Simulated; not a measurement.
Mg₂Si under load (space group Fm-3m), the program with r2SCAN with spin-orbit coupling, rigid bands. Condition of this run: hydrostatic pressure -2 GPa (the target of the relaxation). Band gap 0.47 eV, N_c = 1.30e19 cm⁻³ and N_v = 4.57e19 cm⁻³ at 300 K, conductivity masses of 0.301 mₑ (electrons) and 0.414 mₑ (holes). Take k_BT = 0.02585 eV.

What built-in voltage has an abrupt junction with N_A = 1e17 and N_D = 1e18 cm⁻³, all dopants ionised?

V_bi = E_g/e − (k_BT/e) ln(N_c N_v/(N_A N_D)) = 0.47 − 0.02585 × 8.69 = 0.25 V, for the computed gap.

What thermal injection velocity √(2k_BT/πm) limits a ballistic channel?

9.81e6 cm/s for electrons and 8.36e6 cm/s for holes, a ratio of √(m_h/m_e) = 1.17, for dilute carriers.

Find the intrinsic carrier density and the intrinsic Fermi level.

n_i = √(N_c N_v) exp(−E_g/2k_BT) = 2.44e19 × exp(−9.09) = 2.7e15 cm⁻³. The level lies (k_BT/2) ln(N_v/N_c) = 16 meV from mid-gap (positive towards the conduction band). Each 0.1 eV added to the gap lowers n_i by a factor of 6.9.

Rigid bands with the computed gap; masses take one relaxation time for all states.
